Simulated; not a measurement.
A structure of monoclinic HfO2 with Sr and one O vacancy, 48 sites off equilibrium:

```yaml
crystal:
  lattice:
    - [10.32305, 0.00000, 0.00000]
    - [0.00000, 10.42402, 0.00000]
    - [-0.89830, 0.00000, 5.27654]
  atoms:
    - { symbol: Sr, position: [0.12626, 0.22798, 0.72599] }
    - { symbol: Hf, position: [0.13826, 0.73039, 0.71135] }
    - { symbol: Hf, position: [0.63920, 0.23259, 0.69872] }
    - { symbol: Hf, position: [0.63425, 0.72278, 0.70729] }
    - { symbol: Hf, position: [0.36130, 0.27182, 0.30341] }
    - { symbol: Hf, position: [0.36526, 0.76885, 0.30038] }
    - { symbol: Hf, position: [0.86309, 0.27283, 0.27380] }
    - { symbol: Hf, position: [0.86617, 0.77300, 0.29118] }
    - { symbol: Hf, position: [0.36155, 0.47700, 0.80029] }
    - { symbol: Hf, position: [0.36486, 0.97969, 0.79988] }
    - { symbol: Hf, position: [0.86209, 0.48444, 0.79485] }
    - { symbol: Hf, position: [0.84318, 0.97000, 0.78604] }
    - { symbol: Hf, position: [0.15251, 0.01303, 0.23396] }
    - { symbol: Hf, position: [0.14336, 0.52180, 0.21358] }
    - { symbol: Hf, position: [0.63481, 0.02347, 0.20492] }
    - { symbol: Hf, position: [0.63740, 0.51798, 0.20869] }
    - { symbol: O, position: [0.03343, 0.59292, 0.85219] }
    - { symbol: O, position: [0.53526, 0.08454, 0.85041] }
    - { symbol: O, position: [0.53389, 0.58256, 0.85042] }
    - { symbol: O, position: [0.47107, 0.40793, 0.15179] }
    - { symbol: O, position: [0.46821, 0.91091, 0.15856] }
    - { symbol: O, position: [0.97039, 0.41643, 0.14286] }
    - { symbol: O, position: [0.96702, 0.91566, 0.12117] }
    - { symbol: O, position: [0.46624, 0.33193, 0.65864] }
    - { symbol: O, position: [0.46693, 0.83369, 0.65898] }
    - { symbol: O, position: [0.93953, 0.34490, 0.62219] }
    - { symbol: O, position: [0.97224, 0.85697, 0.63418] }
    - { symbol: O, position: [0.02859, 0.16014, 0.27242] }
    - { symbol: O, position: [0.03339, 0.66837, 0.35298] }
    - { symbol: O, position: [0.53674, 0.16270, 0.35222] }
    - { symbol: O, position: [0.53310, 0.65929, 0.35397] }
    - { symbol: O, position: [0.23428, 0.38358, 0.00554] }
    - { symbol: O, position: [0.22266, 0.87373, 0.98114] }
    - { symbol: O, position: [0.72840, 0.37250, 0.97450] }
    - { symbol: O, position: [0.72136, 0.86902, 0.97566] }
    - { symbol: O, position: [0.27623, 0.11649, 0.04362] }
    - { symbol: O, position: [0.27712, 0.63302, 0.03065] }
    - { symbol: O, position: [0.77184, 0.12563, 0.01030] }
    - { symbol: O, position: [0.77324, 0.63126, 0.02807] }
    - { symbol: O, position: [0.28389, 0.11022, 0.52244] }
    - { symbol: O, position: [0.27426, 0.62624, 0.53386] }
    - { symbol: O, position: [0.78263, 0.11836, 0.51953] }
    - { symbol: O, position: [0.77720, 0.62456, 0.52595] }
    - { symbol: O, position: [0.23337, 0.38756, 0.48252] }
    - { symbol: O, position: [0.22736, 0.87356, 0.48650] }
    - { symbol: O, position: [0.70990, 0.37654, 0.46537] }
    - { symbol: O, position: [0.72313, 0.87547, 0.47853] }
```

The numbers are results of PBE (plane waves to 420 eV, PAW), not measurements. No spin–orbit coupling. Its k-point mesh 2×2×4, Fermi–Dirac width 0.01 eV.

What forces act on the atoms (eV/Å, in the order given), and what is the pressure?


| atom | Fx | Fy | Fz |
|---|---|---|---|
| Sr1 | 0.137 | 0.400 | -0.123 |
| Hf2 | 0.055 | -0.007 | 0.279 |
| Hf3 | 0.104 | -0.033 | 0.285 |
| Hf4 | 0.028 | 0.058 | 0.267 |
| Hf5 | -0.261 | 0.011 | -0.279 |
| Hf6 | -0.031 | -0.033 | -0.168 |
| Hf7 | 0.012 | 0.097 | 0.083 |
| Hf8 | -0.166 | 0.084 | -0.180 |
| Hf9 | -0.126 | -0.119 | -0.111 |
| Hf10 | -0.052 | -0.009 | -0.069 |
| Hf11 | 0.051 | 0.001 | -0.307 |
| Hf12 | -0.487 | -0.071 | -0.062 |
| Hf13 | 0.127 | 0.007 | 0.281 |
| Hf14 | -0.017 | 0.037 | 0.124 |
| Hf15 | 0.079 | -0.141 | 0.220 |
| Hf16 | 0.041 | -0.013 | 0.132 |
| O17 | -0.130 | -0.053 | 0.012 |
| O18 | -0.115 | 0.007 | -0.033 |
| O19 | -0.085 | -0.038 | -0.032 |
| O20 | 0.162 | 0.117 | -0.005 |
| O21 | 0.190 | 0.097 | 0.015 |
| O22 | 0.035 | -0.040 | 0.057 |
| O23 | 0.253 | 0.141 | -0.142 |
| O24 | 0.076 | -0.012 | 0.032 |
| O25 | 0.168 | -0.085 | -0.039 |
| O26 | 0.502 | -0.280 | 0.089 |
| O27 | 0.185 | 0.136 | 0.050 |
| O28 | 0.030 | -0.077 | -0.048 |
| O29 | -0.047 | -0.056 | 0.041 |
| O30 | -0.186 | 0.030 | -0.092 |
| O31 | -0.175 | 0.094 | -0.014 |
| O32 | -0.137 | -0.231 | -0.054 |
| O33 | -0.178 | -0.021 | 0.049 |
| O34 | -0.114 | -0.075 | -0.001 |
| O35 | -0.061 | -0.039 | -0.029 |
| O36 | -0.071 | 0.011 | -0.038 |
| O37 | 0.056 | 0.007 | -0.122 |
| O38 | 0.239 | 0.055 | -0.072 |
| O39 | 0.121 | 0.046 | -0.029 |
| O40 | -0.071 | 0.108 | 0.002 |
| O41 | 0.124 | -0.130 | -0.043 |
| O42 | 0.156 | -0.029 | 0.029 |
| O43 | 0.096 | -0.029 | -0.088 |
| O44 | -0.102 | -0.113 | 0.104 |
| O45 | -0.115 | 0.072 | 0.086 |
| O46 | -0.160 | 0.070 | 0.018 |
| O47 | -0.140 | 0.048 | -0.073 |

Pressure: 3.59 GPa.
